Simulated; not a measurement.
Results of PBE0 (PAW) for MgSe (P6₃mc, No. 186, 4 atoms in the cell; start mp-1018040; a measured phase of this formula has another space group).

Settings: plane-wave cutoff 500 eV, 6×6×4 k mesh (along the axes of the cell as run), gaussian smearing 0.02 eV, scalar-relativistic PAW data made under PBE.

Cell (relaxed with r²SCAN):

```cif
data_Mg2Se2
_chemical_formula_sum 'Mg2 Se2'
_space_group_name_H-M_alt 'P 1'
_space_group_IT_number 1
_cell_length_a 4.22147
_cell_length_b 4.22147
_cell_length_c 6.81672
_cell_angle_alpha 90.000
_cell_angle_beta 90.000
_cell_angle_gamma 120.000
loop_
_space_group_symop_operation_xyz
  'x, y, z'
loop_
_atom_site_label
_atom_site_type_symbol
_atom_site_fract_x
_atom_site_fract_y
_atom_site_fract_z
_atom_site_occupancy
Mg1 Mg 0.66667 0.33333 0.49831 1
Mg2 Mg 0.33333 0.66667 0.99831 1
Se1 Se 0.66667 0.33333 0.87669 1
Se2 Se 0.33333 0.66667 0.37669 1
```

**Question.** Estimate the band gap that the calculation returns.

**Answer.** 
- band gap = 4.29 eV (on the SCF k mesh)

Spin–orbit coupling is not included.

Computed values are for the static lattice.

It cost around 4 core-minutes (rough) of CPU time.

A start named mp-… is a Materials Project structure, which need not be a measured phase.
